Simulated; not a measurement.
System: MgSe (P6₃mc, No. 186, 4 atoms in the cell; start mp-1018040; a measured phase of this formula has another space group). Method: HSE06+SOC (plane waves, PAW).

Settings: plane-wave cutoff 460 eV, 9×9×4 k mesh (along the axes of the cell as run), Fermi–Dirac smearing 0.01 eV, PAW data made under PBE.

Cell (relaxed with PBEsol):

```yaml
crystal:
  lattice:
    - [4.21934, 0.00000, 0.00000]
    - [-2.10967, 3.65406, 0.00000]
    - [0.00000, 0.00000, 6.78460]
  atoms:
    - { symbol: Mg, position: [0.66667, 0.33333, 0.49766] }
    - { symbol: Mg, position: [0.33333, 0.66667, 0.99766] }
    - { symbol: Se, position: [0.66667, 0.33333, 0.87734] }
    - { symbol: Se, position: [0.33333, 0.66667, 0.37734] }
```

Task: Predict the band gap.

Result: 
* **band gap**: 3.54 eV (direct)

Note: cell and atoms aren't relaxed at this level (pressure 0.4 GPa).

The computed numbers hold no vibrational or temperature effects.

A start named mp-… is a Materials Project structure, which need not be a measured phase.
